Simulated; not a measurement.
**A slab of composition Si4I (10 atoms a cell, 15.2 Å from the lowest to the highest atom), built from the crystal Si of space group 227, at the in-plane lattice given**

Method: PBE (plane waves to 420 eV, PAW).

Set-up: 10 atoms; mesh 6x6x1; 0.025 eV smearing; dipole correction on; all atoms relaxed; held to the start's symmetry, so lower structures may exist; no spin, no spin-orbit, no U.

End structure:

```xyz
10
Lattice="3.8396 0.0000 0.0000 1.9198 3.3252 0.0000 0.0000 0.0000 32.5000" Properties=species:S:1:pos:R:3 pbc="T T T"
Si     1.9198     1.1084    10.4264
Si     3.8396     2.2168    11.2051
Si     3.8396     2.2168    13.5721
Si     0.0000     0.0000    14.3719
Si     0.0000     0.0000    16.7369
Si     1.9198     1.1084    17.5367
Si     1.9198     1.1084    19.9037
Si     3.8396     2.2168    20.6824
I      1.9198     1.1084     7.9645
I      3.8396     2.2168    23.1443
```

```
Item                                                                   Value
-----------------------------------------------  ---------------------------
gap of the slab on its k-mesh                                        0.39 eV
highest filled level below the top vacuum level                      4.40 eV
energy released by relaxation                                       0.006 eV
cost                                             very roughly 4 core-minutes
```
